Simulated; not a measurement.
Terminations of the (0001) face of alpha quartz against the chemical potential of O. Δμ(O) runs from -4.16 eV (Si-rich) to 0 (O-rich), a span set by the bulk's formation energy; reservoirs: ½ O2(g), silicon. Values are surface energies in J/m², without vibrational terms. Labels give the top and bottom planes; other terminations than these are not in the comparison. Each slab is a 1×1 cut of the bulk, relaxed from there without a search for reconstructions. The stoichiometric face is known to reconstruct to a dense surface of much lower energy, so the order here holds only among these cleaved faces.

Computed with PBE (plane waves to 420 eV, PAW).

```tsv
Δμ(O) (eV)	O / O (stoichiometric)	Si / Si (excess 1 Si)	O / O (excess 2 O)
-4.16	2.20	1.25	5.59
-3.33	2.20	1.87	4.97
-2.50	2.20	2.48	4.36
-1.67	2.20	3.09	3.75
-0.83	2.20	3.70	3.14
0.00	2.20	4.31	2.53
```
